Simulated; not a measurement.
Starting structure for Al on the 1x1 (0001) surface of hcp Co, ferromagnetic, one in a 2x2 cell, started at the site 'hollow Co-Co-Co over Co at depth 2.0 Å'.

```
CELL_PARAMETERS angstrom
      4.98583     0.00000     0.00000
     -2.49292     4.31786     0.00000
      0.00000     0.00000    25.50000
ATOMIC_POSITIONS crystal
  Co 0.33333 0.16667 0.38286
  Co 0.33333 0.66667 0.38286
  Co 0.83333 0.16667 0.38286
  Co 0.83333 0.66667 0.38286
  Co 0.16667 0.33333 0.45946
  Co 0.16667 0.83333 0.45946
  Co 0.66667 0.33333 0.45946
  Co 0.66667 0.83333 0.45946
  Co 0.33333 0.16667 0.54054
  Co 0.33333 0.66667 0.54054
  Co 0.83333 0.16667 0.54054
  Co 0.83333 0.66667 0.54054
  Co 0.16667 0.33333 0.61714
  Co 0.16667 0.83333 0.61714
  Co 0.66667 0.33333 0.61714
  Co 0.66667 0.83333 0.61714
  Al 0.33333 0.16667 0.69871
```

Level of theory: PBE (plane waves to 420 eV, PAW).

Set-up: 17 atoms, 6.0 Å thick at the start under the adsorbate (thin: gaps and levels are the slab's own); mesh 7x7x1; 0.1 eV smearing; dipole correction on; 8 atoms held, the rest relaxed; held to the start's symmetry, so lower structures may exist; spin-polarised, no spin-orbit, no U, no dispersion correction. Held atoms (counted from 1): 1, 2, 3, 4, 5, 6, 7, 8.

**Question.** Which atoms move most when this structure relaxes, how far, and what energy is gained?

**Answer.** the energy falls by 0.097 eV. The run ends with a moment of 25.9 μB a cell. At the end it is bonded to 3 Co. In PBE it is, or lies within 0.03 eV of, the lowest of the starts that converged. Moves over a fifth of the largest (Å, atoms counted from 1):

```csv
atom,Δx,Δy,Δz
Al17,0.00,0.00,-0.19
Co16,0.00,0.00,0.05
```

Path of the relaxation:

```tsv
step	E − E_final (eV)	largest force component (eV/Å)
1	0.097	0.781
2	0.040	0.483
3	0.001	0.119
4	0.000	0.019
```
